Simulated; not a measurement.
## SnO2, response to strain

Take SnO$_{2}$ in the rutile structure (space group P4_2/mnm, No. 136) as the base.

```
SnO2
1.0
    4.82756     0.00000     0.00000
    0.00000     4.82756     0.00000
    0.00000     0.00000     3.23791
Sn O
2 4
Direct
  0.00000   0.00000   0.00000
  0.50000   0.50000   0.50000
  0.30660   0.30660   0.00000
  0.80660   0.19340   0.50000
  0.19340   0.80660   0.50000
  0.69340   0.69340   0.00000
```

Cartesian axes are those of the cell as printed.

Strains are applied to the cell and any free atomic positions relax; under stress the whole cell relaxes.

Calculations: DFT with PBE, PAW potentials and a 420 eV plane-wave cutoff, no spin-orbit coupling, earlier PAW set.

Notes on the quantities. energy relative to the base: free energy F.

```tsv
variant	volume per atom	space group	band gap	energy relative to the base
base	12.58 Å³	P4_2/mnm (No. 136)	0.68 eV	0 meV/atom
isotropic strain +3.67 %	14.01 Å³	P4_2/mnm (No. 136)	?	?
uniaxial strain ε_zz = −0.67 %	12.49 Å³	P4_2/mnm (No. 136)	0.77 eV	+0.7 meV/atom
uniaxial strain ε_zz = +3.48 %	13.01 Å³	P4_2/mnm (No. 136)	0.21 eV	+16 meV/atom
tensor shear ε_yz = +3.83 %	12.56 Å³	P2_1/c (No. 14)	0.67 eV	+19 meV/atom
uniaxial stress, 8 GPa tension along x	12.81 Å³	Pnnm (No. 58)	0.76 eV	+21 meV/atom
uniaxial stress, 3 GPa tension along z	12.61 Å³	P4_2/mnm (No. 136)	0.60 eV	+1.3 meV/atom
```

Problem. Complete the table.

Solution. 
- isotropic strain +3.67 %, band gap: zero
- isotropic strain +3.67 %, energy relative to the base: +72 meV/atom

Beyond what the load breaks, stability against distortions was not tested. All final runs are without spin polarisation. Gaps under 0.05 eV, about the width of the smearing, are given as zero. A zero or small gap of SnO2 under isotropic strain +3.67 % and SnO2 under uniaxial strain ε_zz = +3.48 % can be the functional's error rather than a property of the material.
